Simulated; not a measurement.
Base system: BaTiO₃ in the cubic perovskite structure (space group Pm-3m, No. 221; a = 3.9699 Å).

All numbers come from PBEsol, no spin-orbit coupling.

One change was made to it. Results:

```tsv
quantity	base	after
smallest direct gap	1.89 eV	1.90 eV
band gap	1.82 eV	1.83 eV
shortest interatomic distance	1.985 Å	1.980 Å
density	6.19 g/cm³	6.24 g/cm³
```

Problem. Which change produced these results?
A) pressure 1.5 GPa
B) pressure −1 GPa
C) pressure 3 GPa

Solution. A, pressure 1.5 GPa. For comparison, the density in the other runs: pressure 3 GPa gives 6.29 g/cm³; pressure −1 GPa gives 6.15 g/cm³.

Load acts through the strain it causes; cell and atoms are relaxed under it. Stability against distortions was not tested. All final runs are without spin polarisation. Many cubic perovskites are stable only at high temperature; tilts and polar distortions were not tested. This is not the structure that BaTiO3 has at room temperature and ambient pressure.
